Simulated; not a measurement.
Candidates (primitive cells; geometry: cell and atoms relaxed with PBEsol):
A. KNbO₃ (Pm-3m), a = 3.986 Å, b = 3.986 Å, c = 3.986 Å, α = 90.00°, β = 90.00°, γ = 90.00°
B. GeTe (R3m), a = b = c = 4.243 Å, α = β = γ = 58.74°
C. SrF$_{2}$ (Fm-3m), a = 4.071 Å, b = 4.071 Å, c = 4.071 Å, α = 60.00°, β = 60.00°, γ = 60.00°
D. LaAlO3 (Pm-3m), a = b = c = 3.7716 Å, α = β = γ = 90.00°
E. ZnTe (F-43m), a = 4.289 Å, b = 4.289 Å, c = 4.289 Å, α = 60.00°, β = 60.00°, γ = 60.00°

**Question.** Rank these by band gap (highest first), as PBEsol with spin-orbit coupling, rigid bands gives it.

**Answer.** C (6.90 eV), D (3.44 eV), A (1.49 eV), E (0.96 eV), B (0.28 eV)

KNbO3 (Pm-3m), LaAlO3 (Pm-3m): a high-temperature phase held by its symmetry.
